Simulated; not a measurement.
Model: wurtzite AlN(10-10), 3x2 cell, 3 double layers, lowest double layer fixed; cell 9.3 x 10.0 Å; about 6 Å thick over the host's atoms, 24 atoms held. The numbers are results of PBE-D3(BJ) (plane waves to 420 eV, PAW), not measurements. k mesh 1 x 1 x 1. The slab states were run without spin polarisation. Results hold for this slab, coverage and mesh. No zero-point or entropy terms are included. Each state was relaxed from one prepared geometry.

One C2H2 a cell is brought to wurtzite AlN(10-10). Relaxed result near the molecule:

```
atom    x (Å)  y (Å)  z (Å)
------  -----  -----  -----
Al(2)   1.559  2.444  6.437
N(3)    1.582  4.344  6.378
N(24)   3.114  1.830  7.227
Al(26)  4.669  2.444  6.436
N(27)   4.647  4.344  6.378
N(36)   3.114  6.879  7.210
Al(37)  3.114  5.086  7.147
C(a0)   3.117  3.911  9.228
C(a1)   3.120  5.093  9.535
H(a2)   3.123  6.120  9.844
H(a3)   3.116  2.896  8.759
```

Q: What is the adsorption energy against the free C2H2 and the slab before, and how much of it is dispersion?

A: -1.01 eV (negative: bound); the D3 term gives -0.34 eV of it. Bonds to the surface: Al(37)-C(a0) 2.39 Å, Al(37)-C(a1) 2.39 Å.
